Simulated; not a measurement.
# A series of runs on a (001) slab of ZnS (cut from a parent of space group no. 186; 12 atoms in the cell)

```yaml
crystal:
  lattice:
    - [3.89554, 0.00000, 0.00000]
    - [-1.94777, 3.37364, 0.00000]
    - [0.00000, 0.00000, 27.89890]
  atoms:
    - { symbol: Zn, position: [0.33333, 0.66667, 0.62539] }
    - { symbol: Zn, position: [0.66667, 0.33333, 0.29063] }
    - { symbol: Zn, position: [0.66667, 0.33333, 0.51398] }
    - { symbol: Zn, position: [0.33333, 0.66667, 0.17922] }
    - { symbol: Zn, position: [0.00000, 0.00000, 0.40222] }
    - { symbol: Zn, position: [0.00000, 0.00000, 0.73698] }
    - { symbol: S, position: [0.33333, 0.66667, 0.70898] }
    - { symbol: S, position: [0.66667, 0.33333, 0.37422] }
    - { symbol: S, position: [0.66667, 0.33333, 0.59757] }
    - { symbol: S, position: [0.33333, 0.66667, 0.26281] }
    - { symbol: S, position: [0.00000, 0.00000, 0.48603] }
    - { symbol: S, position: [0.00000, 0.00000, 0.82078] }
```

Base run A: the program with LDA (PW92), PAW files made with PBE, self-consistent single point.

Its settings: basis.ecutwfc = 30.9 Ry; kpoints.mp_grid.grid = 7 7 1; hamiltonian.xc = lda; hamiltonian.pseudopotentials = {kind: paw} (the program's default PAW files); scf.occupations.method = fermi_dirac; scf.occupations.width = 0.01 Ry; efield.axis = 3; efield.dipole_correction = true.

The starting cell comes from a database of computed structures (which also holds hypothetical and non-ambient phases and stackings), without a prior relaxation at this level. The slab is cut from that crystal, and its faces are unrelaxed. It is polar, with Zn on one face and S on the other, and the cut leaves each outermost atom only one of its four bonds. Its lattice was rescaled in the plane by a random factor within 2.5 % of one. Spin polarisation is off, though cut faces can carry moments; the slab shows no gap.

ΔF is the free energy per atom less that of run A. 

Run A gave: largest force (eV/Å) 0.921; TS (meV/atom) 19.6.

Runs:
- B: scf.occupations.width = 0.0001 Ry
- C: scf.occupations.width = 0.0007 Ry
- D: scf.occupations.width = 0.0018 Ry
- E: scf.occupations.width = 0.0037 Ry
- F: scf.occupations.width = 0.0073 Ry
- G: scf.occupations.width = 0.011 Ry
- H: scf.occupations.width = 0.0147 Ry
- I: scf.occupations.width = 0.022 Ry
- J: scf.occupations.width = 0.0367 Ry
- K: scf.occupations.width = 0.0588 Ry

### Question
What does run K change against A?

### Answer
The free energy falls by 275 meV/atom and the largest force goes from 0.921 to 0.941 eV/Å.

### Question
What does run G change against A?

### Answer
The free energy drops by 2.0 meV/atom and the largest force moves little (0.921 to 0.924 eV/Å).

### Question
What does run F change against A?

### Answer
The free energy rises by 4.6 meV/atom and the largest force moves little (0.921 to 0.912 eV/Å).

```json
[
 {"run": "A", "ΔF (meV/atom)": "0.00", "largest force (eV/Å)": "0.921", "TS (meV/atom)": "19.6"},
 {"run": "B", "ΔF (meV/atom)": "10.7", "largest force (eV/Å)": "0.900", "TS (meV/atom)": "0.0"},
 {"run": "C", "ΔF (meV/atom)": "10.4", "largest force (eV/Å)": "0.900", "TS (meV/atom)": "0.3"},
 {"run": "D", "ΔF (meV/atom)": "9.8", "largest force (eV/Å)": "0.900", "TS (meV/atom)": "1.0"},
 {"run": "E", "ΔF (meV/atom)": "8.6", "largest force (eV/Å)": "0.904", "TS (meV/atom)": "2.9"},
 {"run": "F", "ΔF (meV/atom)": "4.6", "largest force (eV/Å)": "0.912", "TS (meV/atom)": "10.6"},
 {"run": "G", "ΔF (meV/atom)": "-2.0", "largest force (eV/Å)": "0.924", "TS (meV/atom)": "23.5"},
 {"run": "H", "ΔF (meV/atom)": "-11.1", "largest force (eV/Å)": "0.937", "TS (meV/atom)": "40.3"},
 {"run": "I", "ΔF (meV/atom)": "-34.8", "largest force (eV/Å)": "0.960", "TS (meV/atom)": "81.7"},
 {"run": "J", "ΔF (meV/atom)": "-102.9", "largest force (eV/Å)": "0.996", "TS (meV/atom)": "207.1"},
 {"run": "K", "ΔF (meV/atom)": "-275.2", "largest force (eV/Å)": "0.941", "TS (meV/atom)": "608.9"}
]
```

Keys are those of the program.
